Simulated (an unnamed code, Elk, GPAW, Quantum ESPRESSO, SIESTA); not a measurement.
# Code comparison for Zn (P6_3/mmc, 2 atoms in the cell)

Self-consistent single point, at a second geometry (lattice scaled by 0.98). First geometry:

```
Zn
1.0
    1.33000    -2.30363     0.00000
    1.33000     2.30363     0.00000
    0.00000     0.00000     4.95000
Zn
2
Cartesian
  1.33000   0.76788   1.23750
  1.33000  -0.76788   3.71250
```

Shared settings, as the unnamed code writes them: kpoints.mp_grid.grid = 14 14 7; scf.occupations.method = fermi_dirac; scf.occupations.width = 0.05 eV. Potentials and cutoffs stand in the table.

```
code                                                                                                                                model  ΔF from the first geometry (meV/atom)  pressure (GPa)       cutoff
----------------  -----------------------------------------------------------------------------------------------------------------------  -------------------------------------  --------------  -----------
Elk                                        PBE, all-electron FP-LAPW, Elk's shipped species files, APW+lo basis with extra local orbitals                                   14.5               –   rgkmax 7.5
GPAW                                                                                         PBE, GPAW PAW datasets PBE (gpaw-data 1.0.1)                                   11.9            4.92       800 eV
Quantum ESPRESSO                                                                                PBE, PSlibrary PAW (PBE) pseudopotentials                                   12.1            2.87        50 Ry
unnamed                                                                                                            PBE, default PAW files                                   13.4            5.07      default
SIESTA            GGA PBE, numerical atomic orbitals TZP, PseudoDojo PBE standard norm-conserving potentials (rewritten from UPF to PSML)                                  -90.0          -12.46  grid 300 Ry
```

For Quantum ESPRESSO (by 2.0 GPa) the energy change implies a higher mean pressure, against the two pressures, than for the other programs: a sign of finite-basis (Pulay) stress.

A dash marks a value that a program does not give, or that is left out as unsure.

The spread over the programs that give each value: ΔF from the first geometry within 104.5 meV/atom; pressure within 17.53 GPa.

SIESTA uses small atom-centred bases, whose incompleteness enters pressures, forces and empty levels differently from a plane-wave cutoff. Here its energy falls on compression and its pressure is strongly negative (about -18 GPa already at the first geometry), against all other programs: an artefact of this SIESTA setup, not a property of Zn, and it sets both spreads above. Elk treats all electrons, but the usual bases taken here (sphere radii, linearisation, local orbitals, empty states) were not tested for convergence, so the values are no reference for the others. The unnamed code's pressure is given at a fixed set of plane waves, as the other plane-wave codes print theirs; with its correction for the finite basis it is 5.19 GPa. In the pressure, Quantum ESPRESSO (by 2.06) and SIESTA (by 17.39) lie more than 1 GPa from the median of the plane-wave programs.

The starting cell has typed, rounded lattice constants, without a prior relaxation at this level. For this run, on top of that: lattice scaled by 0.98.

Left out of this page: ABINIT and FLEUR (with a known weakness of the program).

Keys are those of the unnamed code.
